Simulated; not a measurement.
A self-consistent single point of BAs (R3m, 2 atoms in the cell) with the unnamed code.

Level of theory: PBE (plane waves, PAW; the unnamed code).

The change in words: lattice scaled by 0.98; basis.ecutwfc: 420 eV → 230 eV. Reference geometry:
```xyz
2
Lattice="0.0000 2.3828 2.3828 2.3828 0.0000 2.3828 2.3828 2.3828 0.0000" Properties=species:S:1:pos:R:3 pbc="T T T"
B      0.0289     0.0289     0.0289
As     1.1914     1.1914     1.1914
```

Reference input (self-consistent single point, DFT, PBE, plane waves, default PAW files): basis.ecutwfc = 420 eV; kpoints.mp_grid.grid = 9 9 9; hamiltonian.xc = pbe; hamiltonian.pseudopotentials = {kind: paw} (the program's default PAW files); scf.occupations.method = fermi_dirac; scf.occupations.width = 0.02 eV. This run's input differs from it in these lines:

Unnamed-code input:
```diff
@@ -2,5 +2,5 @@
   lattice:
-    - [0.00000000, 2.38283000, 2.38283000]
-    - [2.38283000, 0.00000000, 2.38283000]
-    - [2.38283000, 2.38283000, 0.00000000]
+    - [0.00000000, 2.33517300, 2.33517300]
+    - [2.33517300, 0.00000000, 2.33517300]
+    - [2.33517300, 2.33517300, 0.00000000]
   atoms:
@@ -9,3 +9,3 @@
 basis:
-  ecutwfc: 420.0
+  ecutwfc: 230.0
 kpoints:
```

Log, with long lists cut:

```
SCF iter   1: F=—  HF=-5010.426639 eV  |F-HF|=—  |Δ(HF+E_count)|=         —  Δρ=8.80e-3  dr2=8.22e-3  ethr=1.77e-3  ⟨swp⟩=4.2  Hψ=5318  notcnv=0
all-band conjugate gradients solve this SCF's bands
preconditioner: auto → none
SCF iter   2: F=—  HF=-5010.210194 eV  |F-HF|=—  |Δ(HF+E_count)|=   2.16e-1  Δρ=5.93e-3  dr2=9.42e-3  ethr=4.57e-5  ⟨swp⟩=2.7  Hψ=2969  notcnv=0
SCF iter   3: F=—  HF=-5010.195288 eV  |F-HF|=—  |Δ(HF+E_count)|=   1.49e-2  Δρ=3.35e-3  dr2=2.20e-3  ethr=4.57e-5  ⟨swp⟩=2.0  Hψ=2211  notcnv=0
SCF iter   4: F=—  HF=-5010.194553 eV  |F-HF|=—  |Δ(HF+E_count)|=   7.35e-4  Δρ=9.07e-4  dr2=1.31e-4  ethr=1.22e-5  ⟨swp⟩=2.7  Hψ=2096  notcnv=0
SCF iter   5: F=—  HF=-5010.194524 eV  |F-HF|=—  |Δ(HF+E_count)|=   2.98e-5  Δρ=1.85e-4  dr2=4.82e-6  ethr=7.29e-7  ⟨swp⟩=2.0  Hψ=1355  notcnv=0
SCF iter   6: F=—  HF=-5010.194528 eV  |F-HF|=—  |Δ(HF+E_count)|=   4.12e-6  Δρ=5.51e-6  dr2=5.34e-9  ethr=5.56e-10  ⟨swp⟩=2.2  Hψ=3680  notcnv=0
SCF iter   7: F=-5010.194528 eV  HF=-5010.194528 eV  |F-HF|=1.84e-10  |Δ(HF+E_count)|=   1.84e-9  Δρ=8.62e-7  dr2=1.22e-10  ethr=2.97e-11  ⟨swp⟩=1.0  Hψ=3315  notcnv=0
SCF 1 converged in 7 iterations: F = -5010.194528 eV  dr2 = 1.22e-10
Free energy (F): -5010.194528 eV
Internal energy: -5010.194528 eV  (E = F + TS)
E sigma→0 (E₀):  -5010.194528 eV
Fermi energy:    12.956175 eV
--- Forces (eV/Å), atoms counted from 1 ---
  atom   1  B     -0.61755968    -0.61755968    -0.61755968
  atom   2  As     0.61756169     0.61756169     0.61756169
--- Stress (GPa, compression-positive) ---
       18.651512       2.341997       2.341997
        2.341997      18.651512       2.341997
        2.341997       2.341997      18.651512
  P = ⅓ Tr σ = 18.6515 GPa (186.515 kbar)
  The stress holds the Pulay correction. Without it, at fixed plane waves, as pw.x and ABINIT print it: P = -48.4033 GPa
```

The run converged in 7 iterations. Against the reference run the free energy goes up by 939 meV/atom, the pressure goes from 3.98 to 18.65 GPa, the largest force goes from 0.912 to 1.070 eV/Å and the gap on the mesh goes from 0.999 to 0.885 eV.

The starting cell has typed, rounded lattice constants, without a prior relaxation at this level. Its lattice was rescaled by up to half a per cent. One atom was moved a little off its site on purpose. For this run, on top of that: lattice scaled by 0.98. Forces in this geometry exceed 1 eV/Å. The unnamed code's pressure includes its estimate of the finite-basis (Pulay) stress. Without the estimate this run gives -48.40 GPa. The cutoff lies below the one recommended for these files, so the changes against the reference mix the compression with a large basis-set error. Most of the rise in energy comes from the small basis, and the pressure isn't converged either.
